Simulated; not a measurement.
# Smallest direct gap on the k points sampled of BaF₂ (P6₃/mmc, No. 194; start mp-8644; another space group than a measured phase of this formula) at several levels of theory

No measured value is used here.

| level (code) | value (eV) |
|---|---|
| LDA | 6.16 |
| PBEsol | 6.17 |
| PBEsol+SOC | 6.18 |
| r²SCAN | 6.96 |
| r²SCAN+SOC | 6.97 |
| HSE06 | 8.32 |
| HSE06+SOC | 8.32 |
| PBE0 | [?] |
| r²SCAN0 | [?] |
| G0W0@PBEsol | [?] |

Fill in the missing entries.


- PBE0, value (eV): 9.09
- r²SCAN0, value (eV): 9.56
- G0W0@PBEsol, value (eV): 9.76 ± 0.04

Computed values are for a static lattice. Levels without +SOC have no spin–orbit coupling; where heavier elements are present it shifts gaps, mostly down, and can invert bands.  A ± on a computed value is a rough bar: the spread of its extrapolation, a floor set from checks against published values, or a statistical error. Values are at the PBEsol cell. Cutoffs and k meshes differ between the levels. The program's density-functional and Hartree–Fock values are scalar-relativistic unless marked +SOC, with PAW data made under PBE.

A start named mp-… is a Materials Project structure, which can be a computed phase never made.
